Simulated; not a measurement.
# Ru: response to strain

The parent structure is Ru in the hcp (Mg type) structure (space group P6_3/mmc, No. 194; a = 2.722 Å, c = 4.294 Å; relaxed with 0.1 eV smearing). Axes: x lies along a and z along c of the hexagonal cell.

Strains are applied to the cell and any free atomic positions relax.

Computed with DFT with PBE, PAW potentials and a 420 eV plane-wave cutoff, spin-orbit coupling left out.

Candidates:
(a) uniaxial strain ε_zz = +2.00 %
(b) uniaxial strain ε_zz = −3.00 %
(c) uniaxial strain ε_zz = −1.00 %
(d) uniaxial strain ε_zz = −1.50 %

Notes on the quantities. energy relative to the base: free energy F.

Order them by energy relative to the base, highest first.

(b) uniaxial strain ε_zz = −3.00 % (+26 meV/atom), (a) uniaxial strain ε_zz = +2.00 % (+10 meV/atom), (d) uniaxial strain ε_zz = −1.50 % (+6.4 meV/atom), (c) uniaxial strain ε_zz = −1.00 % (+2.8 meV/atom)

Stability against distortions was not tested. All final runs are without spin polarisation.
